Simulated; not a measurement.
Starting geometry of a relaxation of a model of amorphous Al28O47Ta2, as a machine-learned potential (CHGNet) left it. It is a model cell: composition and starting density were chosen by hand, and all elements were melted together.

```
Al28Ta2O47
1.0
    9.49691     0.00000     0.00000
    0.00000     9.49691     0.00000
    0.00000     0.00000     9.49691
Al O Ta
28 47 2
Cartesian
  0.50852   1.15798   5.72847
  8.04768   1.53962   3.56795
  2.61365   3.67447   6.15528
  3.56618   1.17398   4.41366
  8.77703   2.17805   8.34794
  0.70365   0.49776   1.24984
  2.20510   1.74693   8.42483
  1.68786   5.49521   3.71225
  3.60293   2.07298   1.61196
  4.22332   8.91904   6.96522
  4.12477   4.26070   8.85221
  6.52132   6.85356   6.95091
  6.42933   2.64317   9.47799
  9.05383   4.10370   5.56851
  5.45605   8.92530   2.34416
  1.09511   6.66910   0.95834
  5.54234   2.40252   6.26785
  2.11962   6.41940   7.71699
  5.86918   3.19726   3.07135
  1.18523   2.66143   3.40722
  7.19770   0.22152   7.41908
  6.64653   5.97847   4.27287
  3.12750   8.87618   0.10913
  8.04221   8.14149   2.35235
  4.12761   5.92222   2.51059
  8.68681   4.12662   1.75238
  3.94477   7.25469   4.94453
  5.65580   7.09891   0.09896
  8.51715   1.26686   6.85815
  6.36840   2.40984   4.65658
  0.15842   8.31253   1.53123
  5.42437   7.88117   7.95862
  0.95570   9.00474   6.38503
  5.56651   6.63863   5.52382
  7.69583   8.15319   6.71546
  7.66771   5.16676   5.50234
  0.61184   1.34879   9.16449
  3.19295   7.36140   6.65936
  3.26787   0.36570   8.14623
  4.51384   0.97964   2.88255
  1.31138   4.45506   5.25728
  2.04105   7.59549   9.18633
  4.63795   8.51511   0.78525
  2.48137   0.60229   1.22090
  3.37577   5.67538   4.26679
  1.60705   2.34585   6.89544
  0.52503   4.30968   2.86791
  7.55369   3.09965   2.59475
  3.96934   9.12519   5.19833
  5.54657   3.31230   8.00226
  5.66197   4.97345   3.13772
  8.87393   0.08565   4.51044
  4.71054   7.52317   3.20917
  3.17852   4.81165   7.42502
  0.96042   6.98766   4.32923
  0.08102   1.65035   2.36694
  7.11000   0.20760   2.65237
  5.30003   2.82205   1.32075
  2.32965   6.13508   2.08776
  7.27094   1.16973   8.99696
  5.63525   0.73270   6.82083
  8.11059   3.50922   0.07893
  1.82392   1.30618   4.44874
  4.60275   5.61873   0.51050
  3.13610   2.87085   9.45124
  7.03959   6.00949   8.43074
  1.24669   5.33011   9.07111
  8.87677   5.78393   0.99811
  8.93409   3.77794   7.35632
  2.86371   3.03732   2.85922
  3.93857   2.63423   5.56299
  7.85274   7.19482   3.83039
  6.74924   7.56839   1.36150
  0.25871   6.46103   7.11569
  9.17241   2.56442   4.71248
  8.88371   5.33864   8.47461
  9.30174   7.92680   5.42564
```

These are PBE, scalar-relativistic without spin-orbit coupling (plane waves to 420 eV, PAW) values and carry that method's errors. Sampling: the zone centre alone; Fermi-Dirac width 0.02 eV; no spin polarisation. The cell may change its shape at fixed volume.

Cut-offs for bonds: Al-Al 2.66 Å, Al-O 2.24 Å, Al-Ta 2.89 Å, O-O 1.58 Å, O-Ta 2.60 Å, Ta-Ta 3.12 Å. Two cations that share two anions don't count as bonded, nor two that share one unless they lie closer than Al-Al 2.59 Å, Al-Ta 2.81 Å, Ta-Ta 3.04 Å.

What does the relaxation do?

The energy falls by 10 meV/atom in 11 steps, and the largest force component goes from 0.33 to 0.012 eV/Å. Self-consistency was reached. The cell, cubic at the start, ends with the vectors (9.65, -0.07, 0.14), (-0.07, 9.26, -0.23) and (0.14, -0.23, 9.59) Å. Stress components of up to 1.3 GPa stay. Mean coordination at one set of cut-offs (metal atoms count anions alone where O, N, F or Cl are present): Al 4.54 to 4.61, O 2.96 to 3.00, Ta 6.00 to 6.00.

How do the atoms move (Å, apart from the cell's own change and a common shift)?


| atom | dx | dy | dz |
|---|---|---|---|
| O70 | -0.18 | 0.23 | -0.07 |
| O40 | 0.02 | 0.24 | 0.07 |
| Al19 | -0.05 | -0.18 | 0.00 |
| Al12 | 0.06 | -0.14 | -0.10 |
| Al8 | 0.09 | -0.11 | -0.10 |
| Al9 | -0.08 | 0.15 | -0.01 |
| O36 | 0.05 | 0.16 | 0.05 |
| O47 | -0.14 | 0.02 | 0.09 |
| O72 | 0.02 | -0.10 | -0.12 |
| O43 | 0.07 | 0.14 | -0.02 |
| O55 | -0.02 | -0.15 | -0.01 |
| Al14 | 0.05 | 0.12 | 0.07 |
| Al20 | -0.08 | 0.04 | 0.09 |
| O41 | 0.08 | -0.09 | -0.03 |
| O45 | 0.03 | 0.00 | -0.11 |
| Al28 | 0.05 | 0.05 | -0.08 |
| O57 | -0.01 | -0.02 | 0.11 |
| Al23 | 0.08 | 0.05 | 0.03 |
| Al2 | -0.02 | 0.01 | 0.10 |
| O75 | -0.04 | 0.01 | 0.09 |
| O42 | 0.09 | 0.00 | 0.04 |
| O51 | -0.01 | -0.09 | -0.03 |
| O33 | 0.01 | -0.02 | -0.09 |
| Al26 | -0.06 | 0.00 | 0.07 |
| O35 | 0.02 | -0.08 | -0.04 |
| Ta76 | -0.02 | 0.02 | 0.08 |
| Al22 | 0.02 | -0.06 | -0.06 |
| O56 | -0.02 | -0.02 | 0.08 |
| Al13 | -0.05 | 0.04 | -0.05 |
| O73 | 0.01 | 0.05 | -0.07 |
| O48 | -0.04 | -0.07 | 0.02 |
| O29 | 0.02 | -0.07 | 0.03 |
| O32 | 0.05 | -0.02 | -0.06 |
| O58 | -0.05 | -0.01 | -0.06 |
| O65 | -0.04 | 0.07 | 0.01 |
| Ta77 | -0.01 | -0.05 | -0.05 |
| Al4 | -0.02 | -0.03 | 0.06 |
| Al3 | -0.03 | -0.05 | 0.05 |
| O46 | -0.01 | -0.04 | 0.06 |
| O68 | 0.00 | 0.00 | 0.08 |
| O44 | -0.01 | 0.06 | 0.03 |
| O74 | 0.03 | -0.06 | 0.03 |
| Al21 | -0.04 | -0.05 | -0.03 |
| Al25 | 0.04 | -0.01 | -0.06 |
| O63 | 0.02 | 0.07 | 0.00 |
| O52 | 0.02 | -0.06 | -0.02 |
| O64 | 0.04 | 0.04 | -0.03 |
| O71 | 0.02 | -0.02 | 0.06 |
| O53 | 0.02 | 0.04 | -0.05 |
| Al16 | 0.06 | -0.01 | 0.03 |
| Al15 | 0.05 | 0.03 | -0.02 |
| O59 | 0.04 | -0.02 | -0.05 |
| O62 | -0.04 | 0.03 | 0.03 |
| O34 | 0.00 | -0.02 | -0.06 |
| O37 | -0.03 | 0.02 | 0.05 |
| O60 | -0.05 | -0.01 | -0.03 |
| O66 | 0.03 | 0.05 | -0.01 |
| O30 | 0.03 | 0.01 | 0.04 |
| O67 | -0.05 | 0.01 | -0.01 |
| Al11 | -0.03 | 0.03 | -0.03 |
| Al27 | 0.04 | -0.02 | -0.03 |
| Al5 | -0.01 | -0.04 | 0.04 |
| Al24 | 0.00 | -0.04 | -0.03 |
| O39 | 0.03 | 0.01 | 0.04 |
| Al10 | 0.04 | -0.01 | 0.00 |
| Al7 | -0.04 | -0.01 | 0.03 |
| O69 | -0.04 | -0.01 | 0.02 |
| O61 | 0.03 | -0.02 | -0.02 |
| O50 | -0.01 | 0.03 | -0.01 |
| O54 | -0.01 | 0.01 | 0.03 |
| O38 | 0.02 | -0.02 | -0.02 |
| Al18 | -0.02 | 0.02 | -0.01 |
| Al6 | 0.01 | 0.02 | 0.01 |
| O31 | 0.01 | -0.01 | -0.02 |
| Al1 | -0.01 | -0.02 | 0.00 |
| O49 | 0.00 | 0.00 | 0.01 |
| Al17 | 0.01 | 0.00 | 0.00 |
